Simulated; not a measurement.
Base system: ScCuO2 (space group P6_3/mmc, No. 194).

```cif
data_Cu2O4Sc2
_chemical_formula_sum 'Sc2 Cu2 O4'
_space_group_name_H-M_alt 'P63/mmc'
_space_group_IT_number 194
_space_group_name_Hall '-P 6c 2c'
_cell_length_a 3.20284
_cell_length_b 3.20284
_cell_length_c 11.28445
_cell_angle_alpha 90.000
_cell_angle_beta 90.000
_cell_angle_gamma 120.000
loop_
_atom_site_label
_atom_site_type_symbol
_atom_site_symmetry_multiplicity
_atom_site_Wyckoff_symbol
_atom_site_fract_x
_atom_site_fract_y
_atom_site_fract_z
_atom_site_occupancy
Sc1 Sc 2 a 0.00000 0.00000 0.00000 1
Cu1 Cu 2 c 0.33333 0.66667 0.25000 1
O1 O 4 f 0.33333 0.66667 0.08947 1
```

Levels (PAW): PBEsol (420 eV, without spin-orbit coupling); HSE06 (420 eV, no spin-orbit coupling).

The geometry is relaxed with PBEsol.

- PBEsol lowest conduction level above the VBM at special points = M 2.33 eV; L 2.60 eV; Γ 2.62 eV

With HSE06 at the same geometry, the lowest conduction level above the VBM at special points changes from M 2.33 eV; L 2.60 eV; Γ 2.62 eV to M 3.68 eV; L 3.98 eV; Γ 4.17 eV.

Single points use the geometry relaxed with PBEsol. HSE06 gaps are upper bounds (no full band path). The levels and masses belong to the bands next to the band gap. No phonon test of stability was made. No Hubbard U is applied. The final runs are not spin-polarised.
